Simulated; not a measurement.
**A computed series for CsPbCl3: pressure series**

Take CsPbCl3 in the cubic perovskite structure (space group Pm-3m, No. 221) as the base.

```cif
data_Cl3CsPb
_chemical_formula_sum 'Cs1 Pb1 Cl3'
_space_group_name_H-M_alt 'Pm-3m'
_space_group_IT_number 221
_space_group_name_Hall '-P 4 2 3'
_cell_length_a 5.61875
_cell_length_b 5.61875
_cell_length_c 5.61875
_cell_angle_alpha 90.000
_cell_angle_beta 90.000
_cell_angle_gamma 90.000
loop_
_atom_site_label
_atom_site_type_symbol
_atom_site_symmetry_multiplicity
_atom_site_Wyckoff_symbol
_atom_site_fract_x
_atom_site_fract_y
_atom_site_fract_z
_atom_site_occupancy
Cs1 Cs 1 a 0.00000 0.00000 0.00000 1
Pb1 Pb 1 b 0.50000 0.50000 0.50000 1
Cl1 Cl 3 c 0.00000 0.50000 0.50000 1
```

Cell and atoms are relaxed at each pressure.

Computed with an electronic-structure code, PBEsol, PAW, cutoff 420 eV, scalar-relativistic without spin-orbit coupling.

Computed cases, in order: pressure −2 GPa; pressure −1 GPa; 0 GPa (base); pressure 1.8 GPa; pressure 4.2 GPa; pressure 9 GPa; pressure 18 GPa; pressure 30 GPa; pressure 45 GPa; pressure 60 GPa.

**Question.** Between which two neighbouring cases does the band gap open or close?

**Answer.** Between pressure 9 GPa (0.56 eV) and pressure 18 GPa (zero). The whole series: pressure −2 GPa: 2.22 eV; pressure −1 GPa: 2.02 eV; 0 GPa (base): 1.83 eV; pressure 1.8 GPa: 1.53 eV; pressure 4.2 GPa: 1.17 eV; pressure 9 GPa: 0.56 eV; pressure 18 GPa: zero; pressure 30 GPa: zero; pressure 45 GPa: zero; pressure 60 GPa: zero.

The mesh was chosen for an insulator and is coarse for the gapless case. Spin-orbit coupling, missing from the scalar runs, can matter with Pb. Load acts through the strain it causes; cell and atoms are relaxed under it. No phonon test of stability was made. Competing high-pressure phases were not computed. The final runs are not spin-polarised. Many cubic perovskites are stable only at high temperature; tilts and polar distortions were not tested. This is not the structure that CsPbCl3 has at room temperature and ambient pressure. The zero or small gap of CsPbCl3 under pressure 18 GPa, CsPbCl3 under pressure 30 GPa, CsPbCl3 under pressure 45 GPa and CsPbCl3 under pressure 60 GPa can change with the level of theory.
